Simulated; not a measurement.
Start from CdS in the zinc blende structure (space group F-43m, No. 216; a = 5.825 Å). Axes: x, y, z lie along the cube axes.

Level of theory: plane-wave PAW DFT at the PBEsol level (unnamed code 420 eV), without spin-orbit coupling, earlier PAW set.

Strains are applied to the cell and any free atomic positions relax.

One change was made to it. Results:

```csv
quantity,base,after
pressure,0.00 GPa,-7.11 GPa
gap character,direct at Γ,direct at Γ
```

Task: Which change produced these results?
A. uniaxial strain ε_zz = −1.83 %
B. isotropic strain +5.91 %
C. uniaxial strain ε_yy = +2.57 %
D. strain tensor (xx, yy, zz, yz, xz, xy) = (+0.82, +2.47, +0.11, +0.58, −1.01, +0.26) %

Result: B, isotropic strain +5.91 %. For comparison, the pressure in the other runs: uniaxial strain ε_zz = −1.83 % gives 1.17 GPa; uniaxial strain ε_yy = +2.57 % gives -1.49 GPa; strain tensor (xx, yy, zz, yz, xz, xy) = (+0.82, +2.47, +0.11, +0.58, −1.01, +0.26) % gives -1.93 GPa.

No phonon test of stability was made. k-point labels follow each cell's own Brillouin zone.
